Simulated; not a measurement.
## Pressure series in hypothetical CdI2 type HfO2

Consider HfO$_{2}$ in the CdI2 type structure (space group P-3m1, No. 164; a hypothetical phase, not in the database extracts checked; layered, stacked along the Cartesian z axis).

```xyz
3
Lattice="3.2085 0.0000 0.0000 -1.6042 2.7786 0.0000 0.0000 0.0000 4.5146" Properties=species:S:1:pos:R:3 pbc="T T T"
Hf     0.0000     0.0000     0.0000
O      0.0000     1.8524     0.9657
O      1.6042     0.9262     3.5489
```

Cell and atoms are relaxed at each pressure.

Level of theory: PBEsol-D3(BJ) (plane waves to 420 eV, PAW, spin-orbit coupling left out).

Base values:

```
Property              Result
-------------------  -------
Smallest direct gap  4.85 eV
```

Q: The aim is a smallest direct gap between 3.78 eV and 4.02 eV. Which of these changes reaches it?
A. pressure 3 GPa
B. pressure 50 GPa
C. pressure −1 GPa
D. pressure 15 GPa
E. pressure 30 GPa

A: E, pressure 30 GPa. It gives 3.90 eV; pressure −1 GPa gives 4.89 eV; pressure 50 GPa gives 3.37 eV; pressure 3 GPa gives 4.79 eV; pressure 15 GPa gives 4.33 eV. Changes not listed may reach it too

From pressure 30 GPa on, the axis ratios lie over 15 % from the base's, so the cell there is far from its starting form. With Hf present, leaving out spin-orbit coupling can change the band edges. Load acts through the strain it causes; cell and atoms are relaxed under it. No phonon test of stability was made. Competing high-pressure phases were not computed.

The program is a code for electronic structure.
